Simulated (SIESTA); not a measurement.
# Several settings converged on Sn (Imma, 2 atoms in the cell)

```
CELL_PARAMETERS angstrom
     -2.92374     2.92374     1.59477
      2.92374    -2.92374     1.59477
      2.92374     2.92374    -1.59477
ATOMIC_POSITIONS crystal
  Sn 0.26568 0.76568 0.50000
  Sn 0.00000 0.00000 0.00000
```

Base method: GGA PBE, numerical atomic orbitals DZP, PseudoDojo PBE standard norm-conserving potentials (rewritten from UPF to PSML) (SIESTA).

Base settings: XC.functional = GGA; XC.authors = PBE; potentials = PseudoDojo PBE standard; PAO.BasisSize = DZP; PAO.EnergyShift = 0.01 Ry; MeshCutoff = 400 Ry; kgrid.MonkhorstPack = 6 6 6; OccupationFunction = MP; OccupationMPOrder = 0; ElectronicTemperature = 1160.45 K.

**Shifted k-point meshes**

Only quantities that move along the ladder and can be compared are tabulated.

| kgrid.MonkhorstPack | free energy less the last step's (meV/atom) | pressure (GPa) | largest difference of a force vector from the last step's (eV/Å) |
|---|---|---|---|
| 2 2 2 shifted by 0.5 0.5 0.5 | -730.15 | -2.56 | 0.013 |
| 4 4 4 shifted by 0.5 0.5 0.5 | 74.60 | 2.85 | 0.011 |
| 6 6 6 shifted by 0.5 0.5 0.5 | 6.26 | 2.58 | 0.017 |
| 8 8 8 shifted by 0.5 0.5 0.5 | -1.44 | 2.85 | 0.005 |
| 10 10 10 shifted by 0.5 0.5 0.5 | 0.46 | 2.78 | 0.005 |
| 12 12 12 shifted by 0.5 0.5 0.5 | -0.34 | 2.71 | 0.003 |
| 15 15 15 shifted by 0.5 0.5 0.5 | 1.36 | 2.76 | 0.004 |
| 19 19 19 shifted by 0.5 0.5 0.5 | 0.00 | 2.74 | 0.000 |

Coarsest kgrid.MonkhorstPack that holds the pressure within 0.1 GPa of the last step, with all finer ones: 10 10 10 shifted by 0.5 0.5 0.5; the step before is off by 0.11 GPa.

Coarsest kgrid.MonkhorstPack that holds the forces within 0.01 eV/Å of the last step, with all finer ones: 8 8 8 shifted by 0.5 0.5 0.5; the step before is off by 0.017 eV/Å.

Coarsest kgrid.MonkhorstPack that holds the free energy within 5 meV/atom of the last step, with all finer ones: 8 8 8 shifted by 0.5 0.5 0.5; the step before is off by 6.3 meV/atom.

**The k-point mesh at a smearing width of 0.3 eV**

In this ladder: ElectronicTemperature = 3481.36 K.

Only quantities that move along the ladder and can be compared are tabulated.

```tsv
kgrid.MonkhorstPack	free energy less the last step's (meV/atom)	pressure (GPa)	largest difference of a force vector from the last step's (eV/Å)
4 4 4	45.50	2.63	0.001
5 5 5	-4.50	3.33	0.009
6 6 6	4.33	2.89	0.005
7 7 7	-14.74	2.64	0.005
9 9 9	4.71	2.81	0.001
13 13 13	-0.73	2.78	0.001
19 19 19	0.18	2.81	0.000
23 23 23	0.00	2.81	0.000
```

Coarsest kgrid.MonkhorstPack that holds the pressure within 0.05 GPa of the last step, with all finer ones: 9 9 9; the step before is off by 0.18 GPa.

Coarsest kgrid.MonkhorstPack that holds the free energy within 2 meV/atom of the last step, with all finer ones: 13 13 13; the step before is off by 4.7 meV/atom.

**The width of Methfessel-Paxton smearing**

In this ladder: kgrid.MonkhorstPack = 10 10 10; OccupationMPOrder = 1.

Narrow widths need finer meshes than wide ones, so the last steps can hold mesh noise.

Only quantities that move along the ladder and can be compared are tabulated; pressure and forces are left out, as mesh noise rules them at narrow widths.

| ElectronicTemperature | free energy less the last step's (meV/atom) |
|---|---|
| 11604.5 K | 3.73 |
| 5802.26 K | 0.54 |
| 3481.36 K | 0.13 |
| 2320.9 K | -0.07 |
| 1160.45 K | 0.00 |

Widest ElectronicTemperature that holds the free energy within 2 meV/atom of the last step, with all finer ones: 5802.26 K; the step before is off by 3.7 meV/atom.

On the base run: the starting cell has typed, rounded lattice constants, without a prior relaxation at this level. Its lattice was rescaled by up to half a per cent. One atom was moved a little off its site on purpose. Values carry the incompleteness of an atom-centred basis.

Left out of this page: 2 runs of the series outside the window shown, repeating another row's setting, or not comparable.
